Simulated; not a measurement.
Here is the system:

```
TaC
1.0
    0.00000     2.34455     2.34455
    2.34455     0.00000     2.34455
    2.34455     2.34455     0.00000
C Ta
1 1
Direct
  0.00000   0.00000   0.00000
  0.50000   0.50000   0.50000
```

No spin polarisation.

All numbers come from DFT with r2SCAN, PAW potentials and a 500 eV plane-wave cutoff, spin-orbit coupling left out, earlier PAW set. Settings: 22×22×22 k-points, 0.1 eV Fermi–Dirac smearing.

Q: What pressure does the calculation give?

A: -36.8 GPa.

Q: Predict the band gap.

A: Zero.

The cells carry an imposed strain or load. No phonon test of stability was made. All final runs are without spin polarisation. The cell was made from TaC in the rock salt structure (space group Fm-3m, No. 225) by this change: isotropic strain +5.07 %.
